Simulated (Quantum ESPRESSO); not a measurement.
Density of states of Cr (Im-3m, 2 atoms in the cell).

```
CELL_PARAMETERS angstrom
      2.96237     0.00000     0.00000
      0.00000     2.96237     0.00000
      0.00000     0.00000     2.96237
ATOMIC_POSITIONS crystal
  Cr 0.00000 0.00000 0.00000
  Cr 0.50000 0.50000 0.50000
```
Moments meant for the start (each program seeds them in its own way; μB, in the order of the atoms Cr Cr): 3.0 3.0. Both atoms start with parallel moments, so the antiferromagnetic order that chromium prefers was not tried, and the curve isn't that of its magnetic ground state.

Method: PBE, PSlibrary ultrasoft (PBE) pseudopotentials (plane waves; Quantum ESPRESSO 7.5).

SCF settings: ecutwfc = 55 Ry; ecutrho = 495 Ry; occupations = smearing; smearing = marzari-vanderbilt; degauss = 0.0147 Ry; nspin = 2; potentials = {Cr: Cr.pbe-spn-rrkjus_psl.1.0.0.UPF}; K_POINTS = automatic 9 9 9 0 0 0; conv_thr = 1e-11 Ry; mixing_beta = 0.4. Keys of the DOS step: nscf.calculation = nscf; nscf.nbnd = 21; nscf.startingwfc = random; nscf.diago_thr_init = 1e-06; nscf.diagonalization = cg; nscf.K_POINTS = automatic 14 14 14 0 0 0; dos.x.fildos = dos.dat; dos.x.Emin = -15 eV; dos.x.Emax = 30 eV; dos.x.DeltaE = 0.05 eV; dos.x.ngauss = 0; dos.x.degauss = 0.02205 Ry.

The starting cell comes from a database of computed structures (which also holds hypothetical and non-ambient phases and stackings), without a prior relaxation at this level. Its lattice was rescaled by a random factor within 2.5 % of one.

Total DOS (both spins), as means of the tabulated values in each energy bin; the zero is the program's Fermi level or highest filled level, and the curve is cut to this window:

```json
[
 {"E (eV)": "-7.75", "states/eV/cell": "0.01"},
 {"E (eV)": "-7.25", "states/eV/cell": "0.06"},
 {"E (eV)": "-6.75", "states/eV/cell": "0.13"},
 {"E (eV)": "-6.25", "states/eV/cell": "0.18"},
 {"E (eV)": "-5.75", "states/eV/cell": "0.24"},
 {"E (eV)": "-5.25", "states/eV/cell": "0.31"},
 {"E (eV)": "-4.75", "states/eV/cell": "0.42"},
 {"E (eV)": "-4.25", "states/eV/cell": "0.71"},
 {"E (eV)": "-3.75", "states/eV/cell": "1.62"},
 {"E (eV)": "-3.25", "states/eV/cell": "2.59"},
 {"E (eV)": "-2.75", "states/eV/cell": "2.29"},
 {"E (eV)": "-2.25", "states/eV/cell": "3.09"},
 {"E (eV)": "-1.75", "states/eV/cell": "4.35"},
 {"E (eV)": "-1.25", "states/eV/cell": "4.35"},
 {"E (eV)": "-0.75", "states/eV/cell": "2.45"},
 {"E (eV)": "-0.25", "states/eV/cell": "1.42"},
 {"E (eV)": "0.25", "states/eV/cell": "2.60"},
 {"E (eV)": "0.75", "states/eV/cell": "5.05"},
 {"E (eV)": "1.25", "states/eV/cell": "6.04"},
 {"E (eV)": "1.75", "states/eV/cell": "3.39"},
 {"E (eV)": "2.25", "states/eV/cell": "1.61"},
 {"E (eV)": "2.75", "states/eV/cell": "0.76"}
]
```

Around zero the curve holds about 1.8 states/eV/cell.
